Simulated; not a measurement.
Structures of equal composition on the (100) surface of rock-salt TiC: Hf on all Ti sites of the second plane; Hf on all Ti sites of the top plane. The slabs share one bottom face, and each structure is named by its start. These are constructed structures in small cells; real faces may alloy, dewet or reconstruct in larger ones, and not all known structures of the face are among them. Slabs of about 13 Å, Fermi-Dirac smearing of 0.1 eV. Bottom of the slabs: a bare face, its two planes held. Relaxed from the named starts with such symmetry as they have, on meshes of like density; energies extrapolated to zero smearing; spin only where a row says so; no spin-orbit coupling, no U. Brackets mark spin-polarised runs, whose order is one that fits the cell.

Level of theory: PBE (plane waves to 420 eV, PAW).

Problem. Rank these by energy per 1x1 cell (lowest first), as PBE gives it.

Solution. Hf on all Ti sites of the top plane (0.000 eV), Hf on all Ti sites of the second plane (0.173 eV)
